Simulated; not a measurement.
The parent structure is AlAs in the zinc blende structure (space group F-43m, No. 216; a = 5.674 Å). Axes: x, y, z lie along the cube axes.

Structures relaxed with PBEsol (plane waves to 420 eV, PAW, spin-orbit coupling left out), earlier PAW set.

Base:

Simulated powder pattern, Cu Kα1, λ = 1.54056 Å (kinematic, ideal powder, no thermal factors, no anomalous dispersion; the 14 strongest lines at most, above 2 %, up to 2θ = 90°):

```
2θ (°)  I/Imax (%)    hkl
------  ----------  -----
27.20          100  (111)
31.51           19  (200)
45.16           60  (220)
53.52           45  (311)
56.10          4.9  (222)
65.78          9.6  (400)
72.56           18  (331)
74.76          6.3  (420)
83.37           20  (422)
89.72           14  (511)
```

One thing is altered: strain tensor (xx, yy, zz, yz, xz, xy) = (+1.63, +2.45, +0.69, −0.32, +1.10, +1.36) %, atoms relaxed at fixed cell.

After the change:

Simulated powder pattern, Cu Kα1, λ = 1.54056 Å (kinematic, ideal powder, no thermal factors, no anomalous dispersion; the 14 strongest lines at most, above 2 %, up to 2θ = 90°):

| 2θ (°) | I/Imax (%) | hkl |
|---|---|---|
| 26.39 | 100 | (1 -1 1) |
| 26.67 | 99 | (111) |
| 26.76 | 99 | (-1 1 1) |
| 27.27 | 97 | (1 1 -1) |
| 30.74 | 26 | (002) |
| 31.00 | 25 | (200) |
| 31.29 | 24 | (020) |
| 43.60 | 42 | (202) |
| 44.11 | 40 | (2 -2 0) |
| 44.28 | 40 | (022) |
| 44.59 | 39 | (0 2 -2) |
| 44.84 | 38 | (2 0 -2) |
| 45.14 | 38 | (220) |
| 51.86 | 16 | (1 -1 3) |

The indices refer to the base's conventional cell; one index is shown for lines that coincide. The space group is now P1 (No. 1).

No phonon test of stability was made.

The program is a quantum-chemistry and plane-wave code.
